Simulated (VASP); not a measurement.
GaAs: band gap against strain

GaAs (zinc blende, F-43m, 22.716 Å³/atom and stress up to 0.18 GPa in the relaxed cell, cube axes along x, y and z) under an engineering shear γ in the xy plane. r2SCAN in VASP (plane waves, PAW), 480 eV, 10×10×10 Γ-centred mesh, Gaussian smearing 0.05 eV; ions are relaxed, or left where forces stay under 0.02 eV/Å, within the symmetry of each cell. Gaps are the smallest on the run's k-mesh, which can miss an edge that lies off it, without spin-orbit coupling; in all rows the valence edge lies at Γ and the conduction edge at Γ.

Here s stands for strain and Eg for gap.

| strain (%) | gap (eV) |
|---|---|
| 0.00 | 0.951 |
| 0.50 | 0.933 |
| 1.00 | 0.910 |
| 1.50 | 0.888 |
| 3.00 | ? |

Question: Using a straight line, estimate the missing Eg at s = 3.00 from the other rows, showing the fit.

Answer: Means: s 0.75000, Eg 0.9205. About the means, the sum of products is -0.053000 and the sum of squares of s is 1.2500; the slope is their ratio. Least squares gives Eg = 0.9523 - 0.04240·s. Residuals (row less fit): -0.0013, 0.0019, 0.0001, -0.0007; standard error 0.0017 (degrees of freedom: 2). Over these rows the gap moves by -4.2 ± 0.2 eV per unit strain. At the withheld row, Eg = 0.9523 - 0.04240 × 3.0 = 0.8251 eV. The calculation gives 0.812 eV, 0.0131 eV below the prediction (9.4 % of the range of Eg in the table). The row lies outside the fitted rows, so this is an extrapolation. From the scatter of the fitted rows alone, a prediction at this place has a standard error of 0.0039 eV, so the miss is 3.4 times that.

A polynomial of degree 2 through the 6 other runs of the series gives 0.811 there, so most of the miss is curvature that the fit leaves out. Spin-orbit coupling is left out, which can shift this property for GaAs. Rows are the converged runs of the series near zero and its far end, less any whose ions stayed unrelaxed beside relaxed ones; series whose fitted rows scatter by over a few per cent of the range, as at a crossing or softening among them, aren't shown in this form. Most that stay on the fit to the last digits aren't either.
